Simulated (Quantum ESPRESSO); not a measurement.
Output of a Quantum ESPRESSO run (abridged):

```
     G-vector sticks info
     --------------------
     sticks:   dense  smooth     PW     G-vecs:    dense   smooth      PW
     Sum         989     497    161                23439     8289    1503

     bravais-lattice index     =            1
     lattice parameter (alat)  =       5.5747  a.u.
     unit-cell volume          =     173.2458 (a.u.)^3
     number of atoms/cell      =            2
     number of atomic types    =            2
     number of electrons       =        39.00
     number of Kohn-Sham states=           24
     kinetic-energy cutoff     =      50.0000  Ry
     charge density cutoff     =     400.0000  Ry
     scf convergence threshold =      1.0E-09
     mixing beta               =       0.7000
     number of iterations used =            8  plain     mixing
     Exchange-correlation= SLA  PW   PBE  PBE
                           (   1   4   3   4   0   0   0)

     crystal axes: (cart. coord. in units of alat)
               a(1) = (   1.000000   0.000000   0.000000 )
               a(2) = (   0.000000   1.000000   0.000000 )
               a(3) = (   0.000000   0.000000   1.000000 )

     reciprocal axes: (cart. coord. in units 2 pi/alat)
               b(1) = (  1.000000  0.000000  0.000000 )
               b(2) = (  0.000000  1.000000  0.000000 )
               b(3) = (  0.000000  0.000000  1.000000 )

     ./Zn_pbe_v1.uspp.F.UPF
     Pseudo is Ultrasoft, Zval = 20.0
     Using radial grid of  943 points,  6 beta functions with:
     Q(r) pseudized with  8 coefficients,  rinner =    1.100   1.100   1.100
                                                       1.100   1.100

     ./Cu_pbe_v1.2.uspp.F.UPF
     Pseudo is Ultrasoft + core correction, Zval = 19.0
     Using radial grid of  867 points,  6 beta functions with:
     Q(r) pseudized with  8 coefficients,  rinner =    1.150   1.150   1.150
                                                       1.150   1.150

     atomic species   valence    mass     pseudopotential
     Zn               20.00    65.38000     Zn( 1.00)
     Cu               19.00    63.54600     Cu( 1.00)

     48 Sym. Ops., with inversion, found

   Cartesian axes

     site n.     atom                  positions (alat units)
         1        Zn     tau(   1) = (   0.5000000   0.5000000   0.5000000  )
         2        Cu     tau(   2) = (   0.0000000   0.0000000   0.0000000  )

     number of k points=    56  Methfessel-Paxton smearing, width (Ry)=  0.0073
                       cart. coord. in units 2pi/alat
        k(    1) = (   0.0454545   0.0454545   0.0454545), wk =   0.0120210
        k(    2) = (   0.0454545   0.0454545   0.1363636), wk =   0.0360631
        k(    3) = (   0.0454545   0.0454545   0.2272727), wk =   0.0360631
   [... 53 lines left out ...]

     Dense  grid:    23439 G-vectors     FFT dimensions: (  36,  36,  36)

     Smooth grid:     8289 G-vectors     FFT dimensions: (  25,  25,  25)

     Initial potential from superposition of free atoms

     starting charge      37.9999, renormalised to      39.0000

     Self-consistent Calculation

     iteration #  1     ecut=    50.00 Ry     beta= 0.70
     Davidson diagonalization with overlap
     ethr =  1.00E-02,  avg # of iterations =  2.8

     total energy              =    -858.92341680 Ry
     estimated scf accuracy    <       8.78700189 Ry

     iteration #  2     ecut=    50.00 Ry     beta= 0.70
     Davidson diagonalization with overlap
     ethr =  1.00E-02,  avg # of iterations =  3.2

     total energy              =    -858.89363118 Ry
     estimated scf accuracy    <      40.74686373 Ry

     iteration #  3     ecut=    50.00 Ry     beta= 0.70
     Davidson diagonalization with overlap
     ethr =  1.00E-02,  avg # of iterations =  3.2

     total energy              =    -864.95863620 Ry
     estimated scf accuracy    <       8.50902025 Ry

   [... 10 blocks of this kind left out ...]

     iteration # 14     ecut=    50.00 Ry     beta= 0.70
     Davidson diagonalization with overlap
     ethr =  7.61E-11,  avg # of iterations =  2.3

     total energy              =    -865.35126975 Ry
     estimated scf accuracy    <       0.00000003 Ry

     iteration # 15     ecut=    50.00 Ry     beta= 0.70
     Davidson diagonalization with overlap
     ethr =  7.06E-11,  avg # of iterations =  2.0

     End of self-consistent calculation

          k = 0.0455 0.0455 0.0455 (  1027 PWs)   bands (ev):

  -110.7624 -97.3852 -64.9109 -64.9109 -64.9109 -54.7720 -54.7720 -54.7720
     5.3417   7.7853   7.7853   8.4547   8.4547   8.4643  12.0298  12.0298
    12.8372  12.8681  12.8681  21.4190  21.4190  21.5013  27.2956  27.2956

          k = 0.0455 0.0455 0.1364 (  1027 PWs)   bands (ev):

  -110.7623 -97.3852 -64.9117 -64.9108 -64.9108 -54.7735 -54.7719 -54.7719
     5.6368   7.8174   7.8478   8.4289   8.4315   8.4731  12.0148  12.0545
    12.7423  12.7721  12.8636  19.4024  21.8516  21.9021  27.4705  27.9524

   [... 54 blocks of this kind left out ...]

     the Fermi energy is    15.7063 ev

!    total energy              =    -865.35126975 Ry
     estimated scf accuracy    <          7.6E-10 Ry
     smearing contrib. (-TS)   =      -0.00002004 Ry
     internal energy E=F+TS    =    -865.35124971 Ry

     The total energy is F=E-TS. E is the sum of the following terms:
     one-electron contribution =    -615.05724248 Ry
     hartree contribution      =     327.39004310 Ry
     xc contribution           =     -81.03693771 Ry
     ewald contribution        =    -496.64711261 Ry

     convergence has been achieved in  15 iterations

     Forces acting on atoms (cartesian axes, Ry/au):

     atom    1 type  1   force =     0.00000000    0.00000000    0.00000000
     atom    2 type  2   force =     0.00000000    0.00000000    0.00000000

     Total force =     0.000000     Total SCF correction =     0.000000

          total   stress  (Ry/bohr**3)                   (kbar)     P=        8.44
   0.00005739   0.00000000   0.00000000            8.44        0.00        0.00
   0.00000000   0.00005739   0.00000000            0.00        8.44        0.00
   0.00000000   0.00000000   0.00005739            0.00        0.00        8.44

   JOB DONE.
```

Reconstruct the input of this run.

Other spellings and defaults could give the same log, and not every line can be read from it. The input that was run (DFT, PBE, plane waves, SSSP 1.1.2 efficiency (PBE) pseudopotentials):

```fortran
&control
 calculation = 'scf'
 outdir = './tmp'
 pseudo_dir = './'
 tprnfor = .true.
 tstress = .true.
/
&system
 ibrav = 1
 A = 2.9500000000
 nat = 2
 ntyp = 2
 ecutwfc = 50
 ecutrho = 400
 occupations = 'smearing'
 smearing = 'mp'
 degauss = 0.0073499
/
&electrons
 conv_thr = 1.0d-9
 mixing_beta = 0.7
/
ATOMIC_SPECIES
Zn    65.3800  Zn_pbe_v1.uspp.F.UPF
Cu    63.5460  Cu_pbe_v1.2.uspp.F.UPF
ATOMIC_POSITIONS crystal
Zn    0.5000000000    0.5000000000    0.5000000000
Cu    0.0000000000    0.0000000000    0.0000000000
K_POINTS automatic
11 11 11  1 1 1
```

The starting cell has typed, rounded lattice constants, without a prior relaxation at this level. Spin polarisation is off.
